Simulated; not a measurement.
The parent structure is Si in the diamond structure (space group Fd-3m, No. 227; a = 5.434 Å). Axes: x, y, z lie along the cube axes.

Level of theory: DFT with PBEsol, PAW potentials and a 420 eV plane-wave cutoff, without spin-orbit coupling, earlier PAW set.

Before the change:

| Quantity | Result |
|---|---|
| Valley order | a point along ⟨100⟩, about 1.0 Å⁻¹ from Γ 0.47 eV; L along ⟨111⟩ 1.46 eV |
| Smallest direct gap | 2.52 eV |

Modification: compressive biaxial strain of 1.38 % in the plane normal to [001], as in epitaxy on a mismatched substrate; the out-of-plane cell vector and the atoms relax.

**Question.** What happens to the valley order?

**Answer.** The valley order (the lowest conduction-band minima on the path, energy above the VBM, named in the base's zone) goes from a point along ⟨100⟩, about 1.0 Å⁻¹ from Γ 0.47 eV; L along ⟨111⟩ 1.46 eV to a point along [100], about 1.0 Å⁻¹ from Γ 0.30 eV; a point along [001], about 1.0 Å⁻¹ from Γ 0.52 eV; L along [1-1-1] 1.43 eV.

**Question.** Estimate the effect on the smallest direct gap.

**Answer.** The smallest direct gap decreases by 0.08 eV (2.52 eV → 2.44 eV).

**Question.** What does the calculation give for the in-plane stress after the change?

**Answer.** The mean in-plane stress (compression positive) comes out as +2.4 GPa.

No phonon test of stability was made.
